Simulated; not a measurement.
CaC6 (R-3m, No. 166, 7 atoms in the primitive cell; a and c refer to the hexagonal cell), treated with PBE-D4 (plane waves, PAW). The runs warned that an interatomic distance lies near a switch of the D4 dispersion term, which can move the cell.

Settings: plane-wave cutoff 520 eV, 16×16×16 k mesh, Fermi–Dirac smearing 0.05 eV, scalar-relativistic PAW data made under PBE.

The cell is scaled about its equilibrium volume:

Shape and atoms are relaxed at each volume.

| V (Å³/atom) | P (GPa) | c (Å) | a (Å) |
|---|---|---|---|
| 9.895 | 5.23 | 12.889 | 4.314 |
| 10.101 | 2.41 | 13.093 | 4.325 |
| 10.307 | -0.01 | 13.303 | 4.334 |
| 10.513 | -2.01 | 13.522 | 4.342 |
| 10.719 | -3.70 | 13.747 | 4.348 |

Note: the relaxation could not lower the start's symmetry, so the cell can be a saddle point above a distorted one.

The program is a first-principles code.
